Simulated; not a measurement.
**KTaO3: point defects**

Base system: a 20-atom supercell of KTaO3 in the cubic perovskite structure (space group Pm-3m, No. 221) at its relaxed geometry.

```
CELL_PARAMETERS angstrom
      3.98532    -3.98532    -3.98532
     -3.98532     3.98532    -3.98532
      3.98532     3.98532     3.98532
ATOMIC_POSITIONS crystal
  K  0.50000 0.50000 0.00000
  K  0.00000 0.00000 0.00000
  K  0.00000 0.50000 0.50000
  K  0.50000 0.00000 0.50000
  Ta 0.50000 0.50000 0.50000
  Ta 0.00000 0.00000 0.50000
  Ta 0.00000 0.50000 0.00000
  Ta 0.50000 0.00000 0.00000
  O  0.25000 0.50000 0.25000
  O  0.75000 0.00000 0.25000
  O  0.75000 0.50000 0.75000
  O  0.25000 0.00000 0.75000
  O  0.75000 0.75000 0.50000
  O  0.25000 0.25000 0.50000
  O  0.25000 0.75000 0.00000
  O  0.75000 0.25000 0.00000
  O  0.50000 0.25000 0.25000
  O  0.00000 0.75000 0.25000
  O  0.00000 0.25000 0.75000
  O  0.50000 0.75000 0.75000
```

One neutral defect a cell, atoms relaxed at fixed cell.

Calculations: DFT with PBEsol, PAW potentials and a 420 eV plane-wave cutoff, no SOC.

```tsv
change	gap of the supercell	pressure	total moment of the cell	largest displacement of a host atom from its site in the perfect cell
perfect supercell	2.14 eV	0.0 GPa	–	–
Li interstitial (started 1.73 Å from the nearest host atom)	zero	4.1 GPa	0.0 μB	0.28 Å
Ta on a K site (antisite), symmetric start	zero	-1.4 GPa	2.9 μB	0.07 Å
Zr on a Ta site	zero	6.8 GPa	0.6 μB	0.06 Å
Ta interstitial (started 1.99 Å from the nearest host atom)	zero	…	2.2 μB	…
O on a K site (antisite)	0.88 eV	-0.3 GPa	3.0 μB	…
```

Question: What belongs in the blanks?

Answer: 
- Ta interstitial (started 1.99 Å from the nearest host atom), pressure: 13.4 GPa
- Ta interstitial (started 1.99 Å from the nearest host atom), largest displacement of a host atom from its site in the perfect cell: 0.58 Å
- O on a K site (antisite), largest displacement of a host atom from its site in the perfect cell: 0.10 Å

The magnetic state is the one reached from the starting moments; the real material's order can differ, and small cells can't hold many antiferromagnetic ones. In so small a cell the defect repeats every few ångströms: this is an ordered compound, not a dilute defect. A case with no gap was solved on a k-mesh chosen for an insulator, which is coarse for it. Defects with a symmetric start kept the site's symmetry and may sit on a saddle; the others started slightly shaken. With Ta present, leaving out spin-orbit coupling can change the band edges. Starting moments died away, wholly or in part, for Li interstitial (started 1.73 Å from the nearest host atom); another magnetic solution may exist. No Hubbard U is applied, and correlation can decide whether such a compound is a metal.
